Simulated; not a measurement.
Short convergence ladders for ZnPt (P4mm, 2 atoms in the cell)

```
CELL_PARAMETERS angstrom
      2.84231     0.00000     0.00000
      0.00000     2.84231     0.00000
      0.00000     0.00000     3.48408
ATOMIC_POSITIONS crystal
  Zn 0.50000 0.50000 0.51435
  Pt 0.00000 0.00000 0.00000
```

Base method: PBEsol, default PAW files made with PBE (plane waves).

Base settings: basis.ecutwfc = 30.9 Ry; kpoints.mp_grid.grid = 12 12 10; hamiltonian.xc = pbesol; hamiltonian.pseudopotentials = {kind: paw} (the program's default PAW files); scf.occupations.method = fermi_dirac; scf.occupations.width = 0.0073 Ry.

The count of work is k-points × plane waves × bands × iterations; it is no time. 

**The width of Gaussian smearing**

In this ladder: kpoints.mp_grid.grid = 20 20 16; scf.occupations.method = gaussian.

Narrow widths need finer meshes than wide ones, so the last steps can hold mesh noise.

Only quantities that move along the ladder and can be compared are tabulated; pressure and forces are left out, as mesh noise rules them at narrow widths.

| scf.occupations.width | free energy less the last step's (meV/atom) | energy extrapolated to zero width less the last step's (meV/atom) |
|---|---|---|
| 0.0735 Ry | -59.62 | 9.47 |
| 0.0367 Ry | -13.41 | 0.25 |
| 0.022 Ry | -4.65 | 0.13 |
| 0.0147 Ry | -1.94 | 0.10 |
| 0.0073 Ry | -0.35 | 0.02 |
| 0.0037 Ry | 0.00 | 0.00 |

Widest scf.occupations.width that holds the free energy within 5 meV/atom of the last step, with all finer ones: 0.022 Ry; the step before is off by 13 meV/atom.

Widest scf.occupations.width that holds the energy extrapolated to zero width within 1 meV/atom of the last step, with all finer ones: 0.0367 Ry; the step before is off by 9.5 meV/atom.

The extrapolation to zero width removes most of the smearing's effect on the energy.

**The mesh under tetrahedron occupations**

In this ladder: scf.occupations.method = tetrahedron; scf.occupations.width = default.

Only quantities that move along the ladder and can be compared are tabulated.

```csv
kpoints.mp_grid.grid,free energy less the last step's (meV/atom),pressure (GPa),largest difference of a force vector from the last step's (eV/Å),count of work / last
5 5 4,15.94,-0.93,0.032,0.015
6 6 5,5.32,-1.63,0.005,0.024
7 7 6,4.69,-1.19,0.016,0.032
9 9 8,2.08,-1.31,0.006,0.060
11 11 9,0.73,-1.39,0.003,0.083
14 14 12,0.11,-1.43,0.002,0.20
17 17 14,-0.08,-1.43,0.001,0.29
22 22 18,0.02,-1.43,0.000,0.62
27 27 22,0.00,-1.44,0.000,1.0
```

Coarsest kpoints.mp_grid.grid that holds the free energy within 1 meV/atom of the last step, with all finer ones: 11 11 9, at 0.083 of the last step's count of work; the step before is off by 2.1 meV/atom.

Coarsest kpoints.mp_grid.grid that holds the forces within 0.01 eV/Å of the last step, with all finer ones: 9 9 8, at 0.060 of the last step's count of work; the step before is off by 0.016 eV/Å.

Coarsest kpoints.mp_grid.grid that holds the pressure within 0.1 GPa of the last step, with all finer ones: 11 11 9, at 0.083 of the last step's count of work; the step before is off by 0.13 GPa.

Two neighbours can agree and both be off: 6 6 5 and 7 7 6 differ by 0.63 meV/atom in the free energy, yet lie 5.3 and 4.7 meV/atom from the last step.

On the base run: the starting cell comes from a database of computed structures (which also holds hypothetical and non-ambient phases and stackings), without a prior relaxation at this level. Its lattice was rescaled by up to half a per cent. One atom was moved a little off its site on purpose. Spin polarisation is off. The program's pressure includes its estimate of the finite-basis (Pulay) stress.

Left out of this page: 2 runs of the series outside the window shown, repeating another row's setting, or not comparable.

Keys are those of the program.
